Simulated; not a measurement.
Start of a relaxation of Pt-slab on TaN(111), Ta-ended-slab (a run towards one local minimum of the spacing) (the planes next to the gap being Ta below and Pt above; layers strained to one cell):

```xyz
37
Lattice="5.2203 0.0000 0.0000 -2.6102 4.5209 0.0000 0.0000 0.0000 35.0310" Properties=species:S:1:pos:R:3 pbc="T T T"
Ta     0.8700     1.5070     9.0000
Ta     0.8701     4.5209     9.0000
Ta    -1.7401     3.0140     9.0000
N     -0.8701     4.5209    10.2702
N      1.7401     3.0140    10.2702
N     -0.8701     1.5070    10.2702
Ta     0.0000     0.0000    11.5403
Ta     0.0000     3.0140    11.5403
Ta     2.6102     1.5070    11.5403
N      0.8700     1.5070    12.8105
N      0.8701     4.5209    12.8105
N     -1.7401     3.0140    12.8105
Ta    -0.8701     4.5209    14.0807
Ta     1.7401     3.0140    14.0807
Ta    -0.8701     1.5070    14.0807
N      0.0000     0.0000    15.3508
N      0.0000     3.0140    15.3508
N      2.6102     1.5070    15.3508
Ta     0.8700     1.5070    16.6210
Ta     0.8701     4.5209    16.6210
Ta    -1.7401     3.0140    16.6210
Pt     0.0000     1.5070    19.2245
Pt    -1.3051     3.7675    19.2245
Pt     2.6102     1.5070    19.2245
Pt     1.3051     3.7675    19.2245
Pt     0.0000     0.0000    21.4934
Pt    -1.3051     2.2605    21.4934
Pt     2.6102     0.0000    21.4934
Pt     1.3051     2.2605    21.4934
Pt     3.9152     0.7535    23.7624
Pt     2.6102     3.0140    23.7624
Pt     1.3051     0.7535    23.7624
Pt     0.0000     3.0140    23.7624
Pt     0.0000     1.5070    26.0314
Pt    -1.3051     3.7675    26.0314
Pt     2.6102     1.5070    26.0314
Pt     1.3051     3.7675    26.0314
```

These are PBE+D3(BJ) (plane waves to 420 eV, PAW) values and carry that method's errors. Spin–orbit coupling is left out; the runs are not spin-polarised. Its k-point mesh 7×7×1, Fermi–Dirac width 0.05 eV. A dipole correction is on.

Held fixed: the whole cell; x and y of atoms 30, 31, 32, 33, 34, 35, 36, 37 are held; free forces relaxed under 0.02 eV/Å.

What does it relax into, and how much energy is released?

The energy falls by 3.021 eV, and the end has space group P3, which the start had and the run cannot lower; the largest move of an atom within the cell is 0.436 Å (Pt37).

```xyz
37
Lattice="5.2203 0.0000 0.0000 -2.6102 4.5209 0.0000 0.0000 0.0000 35.0310" Properties=species:S:1:pos:R:3 pbc="T T T"
Ta     0.8769     1.4918     8.8381
Ta     0.8797     4.5345     8.8381
Ta    -1.7567     3.0156     8.8381
N     -0.8500     4.4437    10.1130
N      1.6632     3.0352    10.1130
N     -0.8132     1.5629    10.1130
Ta     0.0000     0.0000    11.4182
Ta     0.0000     3.0140    11.6081
Ta     2.6102     1.5070    11.2858
N      0.9749     1.4283    12.7095
N      0.8858     4.6511    12.7095
N     -1.8607     2.9625    12.7095
Ta    -0.8435     4.4308    14.0148
Ta     1.6488     3.0361    14.0148
Ta    -0.8053     1.5750    14.0148
N      0.0000     0.0000    15.3496
N      0.0000     3.0140    15.4815
N      2.6102     1.5070    15.2477
Ta     0.9034     1.4907    16.6794
Ta     0.8675     4.5580    16.6794
Ta    -1.7709     2.9932    16.6794
Pt    -0.0408     1.5071    19.0451
Pt    -1.2846     3.8027    19.0451
Pt     2.6102     1.5070    18.8718
Pt     1.3254     3.7321    19.0451
Pt     0.0000     0.0000    21.5505
Pt    -1.3112     2.2640    21.5004
Pt     2.6163     0.0035    21.5004
Pt     1.3051     2.2534    21.5004
Pt     3.9152     0.7535    23.9510
Pt     2.6102     3.0140    23.9510
Pt     1.3051     0.7535    23.9510
Pt     0.0000     3.0140    23.9715
Pt     0.0000     1.5070    26.4672
Pt    -1.3051     3.7674    26.4672
Pt     2.6102     1.5070    26.3272
Pt     1.3051     3.7674    26.4672
```
